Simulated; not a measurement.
Starting geometry of a relaxation of a model of amorphous In9Ga9Zn9O41Ta2, as a machine-learned potential (CHGNet) left it. It is a model cell: composition and starting density were chosen by hand, and all elements were melted together.

```
CELL_PARAMETERS angstrom
      9.60890     0.00000     0.00000
      0.00000     9.60890     0.00000
      0.00000     0.00000     9.60890
ATOMIC_POSITIONS crystal
  In 0.85609 0.13822 0.97379
  In 0.05778 0.80920 0.08192
  In 0.00214 0.59406 0.77189
  In 0.37509 0.48541 0.59184
  In 0.92448 0.10274 0.29186
  In 0.24756 0.10547 0.07789
  In 0.59806 0.22766 0.44770
  In 0.38113 0.88401 0.43213
  In 0.70488 0.69037 0.59530
  Ga 0.52451 0.26957 0.88082
  Ga 0.71623 0.83601 0.21171
  Ga 0.22979 0.60202 0.28834
  Ga 0.83915 0.03677 0.62583
  Ga 0.03829 0.40694 0.12218
  Ga 0.00704 0.80536 0.43232
  Ga 0.36229 0.09502 0.68877
  Ga 0.09277 0.26311 0.76396
  Ga 0.42076 0.77043 0.09482
  Zn 0.63002 0.58091 0.93793
  Zn 0.26707 0.50202 0.93868
  Zn 0.75578 0.37163 0.70210
  Zn 0.36571 0.75644 0.75161
  Zn 0.44610 0.39690 0.17024
  Zn 0.62091 0.92190 0.85939
  Zn 0.98470 0.45892 0.47898
  Zn 0.58040 0.07921 0.15744
  Zn 0.11202 0.95002 0.79110
  O  0.72218 0.48226 0.49417
  O  0.50058 0.75460 0.91378
  O  0.71034 0.06544 0.31118
  O  0.46521 0.06096 0.52102
  O  0.93004 0.50848 0.27919
  O  0.21075 0.32074 0.18797
  O  0.24290 0.58615 0.75117
  O  0.76227 0.20285 0.58004
  O  0.25759 0.07258 0.31719
  O  0.45152 0.19964 0.07609
  O  0.03091 0.03721 0.09388
  O  0.46626 0.69562 0.57051
  O  0.40440 0.60774 0.20689
  O  0.50205 0.33674 0.68694
  O  0.49801 0.08047 0.82499
  O  0.71766 0.28720 0.89160
  O  0.73116 0.89094 0.68980
  O  0.90045 0.27360 0.13699
  O  0.01747 0.78817 0.86965
  O  0.70277 0.64806 0.12221
  O  0.19931 0.48262 0.43827
  O  0.76179 0.57607 0.78157
  O  0.19389 0.77605 0.37054
  O  0.21852 0.13661 0.85418
  O  0.72248 0.96256 0.03944
  O  0.22711 0.23047 0.60401
  O  0.51139 0.88312 0.22753
  O  0.26662 0.87864 0.05337
  O  0.91930 0.82871 0.25237
  O  0.46252 0.44905 0.96121
  O  0.41339 0.33908 0.39987
  O  0.63707 0.37185 0.24967
  O  0.96799 0.98477 0.48882
  O  0.13256 0.59262 0.11440
  O  0.69590 0.72150 0.37581
  O  0.27128 0.91553 0.66550
  O  0.95081 0.66977 0.55547
  O  0.97895 0.39578 0.67452
  O  0.95932 0.10071 0.77501
  O  0.02797 0.26129 0.40151
  O  0.08230 0.40295 0.92219
  Ta 0.22555 0.24893 0.39518
  Ta 0.73685 0.53397 0.29592
```

These are PBE, scalar-relativistic without spin-orbit coupling (plane waves to 420 eV, PAW) values and carry that method's errors. Sampling: the zone centre alone; Fermi-Dirac width 0.02 eV; no spin polarisation. The cell is held.

Neighbours within In-In 3.12 Å, In-Ga 2.90 Å, In-Zn 2.90 Å, In-O 2.90 Å, In-Ta 3.12 Å, Ga-Ga 2.68 Å, Ga-Zn 2.68 Å, Ga-O 2.36 Å, Ga-Ta 2.90 Å, Zn-Zn 2.68 Å, Zn-O 2.46 Å, Zn-Ta 2.90 Å, O-O 1.58 Å, O-Ta 2.60 Å, Ta-Ta 3.12 Å count as bonded. Two cations that share two anions don't count as bonded, nor two that share one unless they lie closer than In-In 3.04 Å, In-Ga 2.82 Å, In-Zn 2.82 Å, In-Ta 3.04 Å, Ga-Ga 2.61 Å, Ga-Zn 2.61 Å, Ga-Ta 2.82 Å, Zn-Zn 2.61 Å, Zn-Ta 2.82 Å, Ta-Ta 3.04 Å.

Question: What does the relaxation do?

Answer: The energy falls by 2 meV/atom in 9 steps, and the largest force component goes from 0.46 to 0.029 eV/Å. The run converged. Stress components of up to 1.5 GPa stay. Mean coordination at one set of cut-offs (metal atoms count anions alone where O, N, F or Cl are present): In 5.89 to 5.89, Ga 4.56 to 4.67, Zn 4.44 to 4.56, O 3.54 to 3.59, Ta 5.50 to 5.50.

Question: Which 12 atoms move most, and how (Å, apart from the cell's own change and a common shift)?

Answer: 
```json
[
 {"atom": "O41", "dx": "0.11", "dy": "0.13", "dz": "0.02"},
 {"atom": "Ga11", "dx": "0.00", "dy": "0.09", "dz": "0.11"},
 {"atom": "In8", "dx": "0.05", "dy": "-0.12", "dz": "0.03"},
 {"atom": "O33", "dx": "0.02", "dy": "0.08", "dz": "0.05"},
 {"atom": "O35", "dx": "0.02", "dy": "0.03", "dz": "-0.09"},
 {"atom": "O31", "dx": "-0.07", "dy": "-0.03", "dz": "-0.05"},
 {"atom": "O36", "dx": "-0.05", "dy": "0.02", "dz": "-0.07"},
 {"atom": "In7", "dx": "-0.02", "dy": "-0.08", "dz": "-0.02"},
 {"atom": "O30", "dx": "0.03", "dy": "-0.06", "dz": "-0.04"},
 {"atom": "O42", "dx": "0.00", "dy": "0.05", "dz": "-0.06"},
 {"atom": "Zn21", "dx": "-0.06", "dy": "0.02", "dz": "-0.04"},
 {"atom": "Ga16", "dx": "-0.05", "dy": "-0.05", "dz": "-0.01"}
]
```
